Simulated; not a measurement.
The reference is an 8-atom supercell of CdTe in the zinc blende structure (space group F-43m, No. 216; a = 6.5576 Å) at its relaxed geometry.

The values are results of r2SCAN (plane waves to 500 eV, PAW, no spin-orbit coupling), not measurements.

For the base:

- Pressure: 0.0 GPa
- Mean distance from the defect site to its nearest host atoms: 2.84 Å

Modification: one Te atom is replaced by S, atoms relaxed at fixed cell, starting from a slightly rattled geometry.

Task: What does the calculation give for the pressure and mean distance from the defect site to its nearest host atoms after the change?

Result: The pressure goes from zero to -2.9 GPa; the mean distance from the defect site to its nearest host atoms shrinks by 0.165 Å (2.84 Å → 2.67 Å).

In so small a cell the defect repeats every few ångströms: this is an ordered compound, not a dilute defect. Seeded moments were not kept for S on a Te site. The defect cell is spin-polarised and ends with 0.0 μB.

The program is a first-principles code.
